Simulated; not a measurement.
O on monolayer 1H WS2, one in a 3x3 cell, energies for each (79.2 Å²). Energies are against ½ O2(g), without zero-point or thermal terms; each row is named by its start.

Method: PBE (plane waves to 420 eV, PAW).

Slab: 28 atoms; k 2x2x1, smearing 0.01 eV, dipole-corrected; 1 atoms held, the rest relaxed; each run with such symmetry as its start has (the hollow run ends with O on a mirror plane between two S atoms, so it may be a saddle and not a stable site); spin-polarised, no spin-orbit, no U, no dispersion correction.

A negative adsorption energy means that the adsorbate is more stable on the surface than in its reference. Heights count from the host atoms within 0.3 Å of the top one.

```tsv
starting site	E_ads (eV)	height (Å)	nearest host atom (Å)	bonded to	change of the vacuum step (eV)	lateral drift (Å)	moment (μB)
top S	-0.33	1.40	S 1.49	S	0.53	0.0	0.0
over W at depth 1.6 Å	1.05	0.46	S 1.58	S + W	0.05	0.8	0.0
hollow S-S-S	2.61	1.41	S 2.06	2 S	0.42	0.7	2.0
bridge S-S (span 3.2 Å)	-0.33	1.40	S 1.49	S	0.54	1.6	0.0
```
